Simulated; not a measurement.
**Amorphous Ru$_{24}$Al$_{24}$**

Preparation: random packing, a CHGNet melt and quench, and a DFT relaxation. The hot cell started wider than the set density and was brought back towards it in steps. It is the lowest in DFT energy of 2 quenches. It is a model cell: composition and starting density were chosen by hand, and all elements were melted together. No dispersion term was used.

These are PBE, scalar-relativistic without spin-orbit coupling (plane waves to 420 eV, PAW) values and carry that method's errors. Geometry, pressure, stress and energy are those of the PBE run. Its sampling: a 2×2×2 Γ-centred mesh; Fermi-Dirac width 0.1 eV; no spin polarisation.

```json
{
 "number_of_atoms_in_the_cell": "48",
 "Density (volume relaxed, without dispersion)": "7.18 g/cm³",
 "volume_per_atom": "99.9 bohr³",
 "Pressure on a 2×2×2 Γ-centred mesh": "0.04 GPa",
 "Largest force and stress component on that mesh (the relaxation ran on one k-point at (1/4, 1/4, 1/4))": "0.21 eV/Å and 1.7 GPa",
 "Energy relative to AlRu (Pm-3m) (lowest mix at this level among the phases computed, not always the ambient ones)": "0.372 eV/atom",
 "Gap on a 2×2×2 Γ-centred mesh (PBE)": "within the smearing (under twice its width)"
}
```

Neighbours within Ru-Ru 3.52 Å, Ru-Al 3.04 Å, Al-Al 3.00 Å count as bonded.

```yaml
Mean coordination of Ru: 11.88 (1 with 10, 9 with 11, 7 with 12, 6 with 13, 1 with 14)
Mean coordination of Al: 9.38 (5 with 8, 7 with 9, 10 with 10, 2 with 11)
Mean Ru-Al bond: 2.627 Å (spread 0.117 Å, 149 counted)
Mean Ru-Ru bond: 2.894 Å (spread 0.231 Å, 68 counted)
```

Its density started from a set value of 6.90 g/cm³. Cooling (nominally 230 K/ps over its main leg) ran many orders faster than in experiment, which tends to leave more defects and strain. A cell of this size samples the disorder only roughly. The volume was free in the relaxation, at fixed shape. Stress components on the final sampling reach 1.7 GPa. On a 2×2×2 Γ-centred mesh force components of up to 0.21 eV/Å stay, since the relaxation ran on one k-point at (1/4, 1/4, 1/4).
